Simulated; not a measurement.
# Point defect In vacancy + 3 H in bixbyite In2O3

Level of theory: PBE, PAW (plane waves to 420 eV). Cell and caveats: 80-site cell; 2×2×2 Γ-centred k-points; start: the In(2,6-fold) site; 3 H on the vacancy's neighbours; host gap 0.94 eV; no spin–orbit coupling; finite-size errors of tenths of an eV; PBE's gap is too narrow, so levels and Fermi-level ranges are squeezed; flagged in the runs: a host whose relaxation on this sampling wasn't shown to rest, a strain field that reaches the edge of the cell, host ions not shown at rest.

Neighbours after relaxation, in Å: of the emptied site: H 1.32, H 1.44, H 1.50; of the H atom: O 0.98, H 2.13, H 2.28; of the H atom: O 0.98, H 2.13, H 2.31, O 2.36, O 2.40, In 2.61, In 2.70.

```json
[
 {"charge": "0", "moment (μB)": "not spin-polarised", "point group": "C1", "largest move off a lattice site (Å)": "0.15", "image correction with alignment (eV)": "0.00"}
]
```

Point groups are those of the whole cell at tolerances of 0.03 and 0.1 Å ("near" where only the looser one holds); none is given for unsettled states.

No other site or start that was run ended lower by more than 0.1 eV.

Flagged in the runs: a host whose relaxation on this sampling wasn't shown to rest, a strain field that reaches the edge of the cell, host ions not shown at rest.
